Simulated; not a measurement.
Se (space group P3_121, No. 152; made of chains)

```cif
data_Se3
_chemical_formula_sum 'Se3'
_space_group_name_H-M_alt 'P3121'
_space_group_IT_number 152
_space_group_name_Hall 'P 31 2"'
_cell_length_a 4.03907
_cell_length_b 4.03907
_cell_length_c 5.12041
_cell_angle_alpha 90.000
_cell_angle_beta 90.000
_cell_angle_gamma 120.000
loop_
_atom_site_label
_atom_site_type_symbol
_atom_site_symmetry_multiplicity
_atom_site_Wyckoff_symbol
_atom_site_fract_x
_atom_site_fract_y
_atom_site_fract_z
_atom_site_occupancy
Se1 Se 3 b 0.24866 0.24866 0.50000 1
```

All numbers come from Kohn–Sham DFT with the PBEsol functional, run with PAW and 420 eV plane waves, spin-orbit coupling left out, earlier PAW set. Settings: 9×9×7 k-points, 0.05 eV Fermi–Dirac smearing.

```yaml
volume_per_atom: 24.11 Å³
density: 5.44 g/cm³
band_gap: 0.39 eV, indirect, L–H (83 % along) → H
Electron mass (principal values): 0.087 mₑ
total_energy: -5424.216 eV/atom (σ→0; compares only within this code and set-up)
```

Masses are band curvatures over ±0.01 Å⁻¹ around the edge. One number stands for values within 4 % of each other. Whether these cells are dynamically stable was not tested. No dispersion term is included in the PBEsol runs.
